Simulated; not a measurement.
Brucite Mg(OH)₂ (model structure), treated with r²SCAN (PAW).

Rigid layers of the crystal as relaxed at this level are moved apart or together:

```csv
run,k mesh,layer repeat (Å),energy against free layers (meV/Å²),gap on the mesh (eV)
1,12×12×8,4.47,-19.15,5.511
2,12×12×8,4.62,-21.48,5.283
3,12×12×8,4.77,-21.28,5.050
4,12×12×8,4.97,-18.97,4.750
5,12×12×6,5.27,-14.09,4.351
6,12×12×6,5.77,-7.14,3.875
7,12×12×6,6.77,-1.15,3.534
8,12×12×4,8.77,0.22,3.705
```

The lowest energy of these points lies at a layer repeat of 4.62 Å.

A model structure was made by putting elements into a prototype or built by hand; here it ended with the formula and space group of a phase in our tables.

The program is a first-principles code.
